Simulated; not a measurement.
Consider a (001) superlattice of 1 double layers of CdSe and 3 of CdTe (both in the zinc blende type), in-plane lattice that of CdSe; the cell holds Cd4Se1Te3 (CdSe held in this type, which need not be the stable form).

These are PBE (plane waves to 420 eV, PAW) values and carry that method's errors. Spin–orbit coupling is left out; with elements this heavy it can move edges by tenths of an eV. Its k-point mesh 6×6×2, Fermi–Dirac width 0.01 eV.

Task: Predict its period and gap.

Result: 
* **period**: 13.82 Å
* **in-plane lattice vector**: 4.382 Å
* **strain of bulk CdTe held on this lattice, in plane and along the normal**: -6.36 %, then +7.93 %
* **PBE gap of the superlattice over the mesh and listed points off it**: 0.36 eV
